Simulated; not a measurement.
## PBE against r2SCAN: Ta, tensor shear ε_xy = −0.38 %

Base system: Ta in the bcc (W type) structure (space group Im-3m, No. 229; a = 3.3206 Å; relaxed with 0.1 eV smearing). Axes: x, y, z lie along the cube axes.

(Cell as relaxed with PBE.)

Levels (PAW, earlier PAW set): PBE (420 eV, spin-orbit coupling left out); r2SCAN (500 eV, scalar-relativistic without spin-orbit coupling).

Each level relaxes its own structure.

```json
[
 {"base": "volume per atom", "PBE": "18.31 Å³", "r2SCAN": "18.07 Å³"},
 {"base": "lattice parameter a", "PBE": "3.321 Å", "r2SCAN": "3.306 Å"},
 {"base": "band gap", "PBE": "zero", "r2SCAN": "zero"}
]
```

Perturbation: tensor shear ε_xy = −0.38 % (engineering shear γ = -0.0076), atoms relaxed at fixed cell.

```tsv
quantity	PBE	r2SCAN
stress (xx, yy, zz, yz, xz, xy; compression positive)	(0.0, 0.0, 0.0, 0.0, 0.0, 0.55) GPa	(0.0, 0.0, 0.0, 0.0, 0.0, 0.56) GPa
shortest interatomic distance	2.868 Å	2.856 Å
energy relative to the base (free energy F)	+0.2 meV/atom	+0.2 meV/atom
```

PBE's shortest interatomic distance lies 0.012 Å above r2SCAN's (0.4 %); the two agree on the energy relative to the base. Neither level is exact; r2SCAN is the comparison here, not a measurement.

The cells carry an imposed strain or load. Whether these cells are dynamically stable was not tested. All final runs are without spin polarisation.
